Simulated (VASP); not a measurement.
# Ge: transverse stress against strain

Ge (diamond, Fd-3m, 23.747 Å³/atom at rest, cube axes along x, y and z) under an equal strain ε along x and y, with z held. PBE in VASP (plane waves, PAW), 480 eV, 10×10×10 Γ-centred mesh, Methfessel-Paxton smearing 0.10 eV; ions are relaxed within the symmetry of each cell. Stress is positive for a compressed cell.

Here s stands for strain and y for stress zz.

| strain (%) | stress zz (GPa) |
|---|---|
| -3.00 | ? |
| -1.50 | 1.47 |
| -1.00 | 1.03 |
| -0.50 | 0.61 |
| 0.00 | 0.22 |
| 0.50 | -0.15 |
| 1.00 | -0.50 |
| 1.50 | -0.81 |

The 7 complete rows are fitted with a straight line, y against s. Means: s 0, y 0.267. About the means, the sum of products is -5.3300 and the sum of squares of s is 7.0000; the slope is their ratio. Least squares gives y = 0.267 - 0.7614·s. Residuals (row less fit): 0.061, 0.002, -0.038, -0.047, -0.036, -0.006, 0.065; standard error 0.051 (degrees of freedom: 5). The slope gives the elastic constant 2C12 = 76 ± 1.9 GPa.

Problem. What does the fit predict for y at s = -3.00, and how far is the calculated value from it?

Solution. y = 0.267 - 0.7614 × (-3.0) = 2.551 GPa. The calculation gives 2.91 GPa, 0.359 GPa above the prediction (9.7 % of the range of y in the table). The row lies outside the fitted rows, so this is an extrapolation. From the scatter of the fitted rows alone, a prediction at this place has a standard error of 0.079 GPa, so the miss is 4.5 times that.

One order more, fitted to all 13 runs of the series, follows each within 0.01, so the miss is the next term of a smooth law. This level leaves no gap over 0.05 eV at strain -1.50, -1.00, -0.50, 0.00, 0.50, 1.00, 1.50, where the mesh may be coarse. Rows are the converged runs of the series near zero and its far end; series whose fitted rows scatter by over a few per cent of the range, as at a crossing or softening among them, aren't shown in this form. Most that stay on the fit to the last digits aren't either.
